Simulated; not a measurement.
Consider a (001) superlattice of 11 double layers of GaSb and 9 of InAs (both in the zinc blende type), in-plane lattice that of GaSb; the cell holds Ga11Sb11In9As9; its two interfaces are unlike, and offsets are their mean.

Level of theory: PBE (plane waves to 420 eV, PAW). No spin–orbit coupling; with elements this heavy it can move edges by tenths of an eV. Its k-point mesh 7×7×1, Fermi–Dirac width 0.01 eV.

Task: Predict its period and gap.

Result: 
```
Item                                                                                    Result
-----------------------------------------------------------------------  ---------------------
period                                                                                 61.78 Å
in-plane lattice vector                                                                4.400 Å
strain of bulk InAs held on this lattice, in plane and along the normal  +0.57 %, then -0.71 %
PBE gap of the superlattice over the mesh and listed points off it               under 0.05 eV
```
